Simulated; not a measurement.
For Sn (I4/mmm, No. 139; start mp-623511; another form than the element's usual one), LDA (plane waves, PAW) gives:

```
Item                    Value
---------------  ------------
bulk modulus B0      59.0 GPa
cohesive energy  3.92 eV/atom
```

### Question
What does r²SCAN (plane waves, PAW) give for the same quantities?

### Answer

- bulk modulus: 51.6 GPa (decreases by 13 %)
- cohesive energy: 3.02 eV/atom (drops by 0.90 eV/atom)

Changes are worked out from the printed values.

Unless a cell is named, each level is at its own relaxed cell (LDA 25.78, r²SCAN 27.26 Å³/atom).

Levels without +SOC leave out spin–orbit coupling, which shifts energies and cells of such heavy elements.

Caveats: the bulk modulus is −V dP/dV from two relaxed cells at ±2 % in volume (LDA, r²SCAN); the relaxation could not lower the start's symmetry, so the cell can be a saddle point above a distorted one (LDA, r²SCAN). The program's density-functional and Hartree–Fock values are scalar-relativistic unless marked +SOC, with PAW data made under PBE.

A start named mp-… is a Materials Project structure, which can be a computed phase never made.
